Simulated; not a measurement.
Gd with two functionals, pressure −1 GPa

The reference is Gd in the hcp (Mg type) structure (space group P6_3/mmc, No. 194; a = 3.6482 Å, c = 5.8343 Å; ferromagnetic).

(Cell as relaxed with PBE.)

Levels (PAW, earlier PAW set): PBE (420 eV, spin-orbit coupling left out); PBEsol (420 eV, no spin-orbit coupling).

Each level relaxes its own structure.

| base | PBE | PBEsol |
|---|---|---|
| volume per atom | 33.62 Å³ | 31.34 Å³ |
| lattice parameter a | 3.648 Å | 3.565 Å |
| band gap | zero | zero |
| largest site moment | 7.37 μB | 7.33 μB |

One thing is altered: a negative pressure, −1 GPa.

| quantity | PBE | PBEsol |
|---|---|---|
| magnetic state | ferromagnetic | ferromagnetic |
| largest site moment | 7.37 μB | 7.35 μB |
| shortest interatomic distance | 3.636 Å | 3.547 Å |

PBE's shortest interatomic distance lies 0.089 Å above PBEsol's (2.5 %); the two agree on the magnetic state. Neither level is exact; PBEsol is the comparison here, not a measurement.

Real gadolinium is ferromagnetic at low temperature, as set here; whether either functional would put another order lower was not ruled out. The state of the 4f shell was not checked for lower solutions. Load acts through the strain it causes; cell and atoms are relaxed under it. Whether these cells are dynamically stable was not tested.
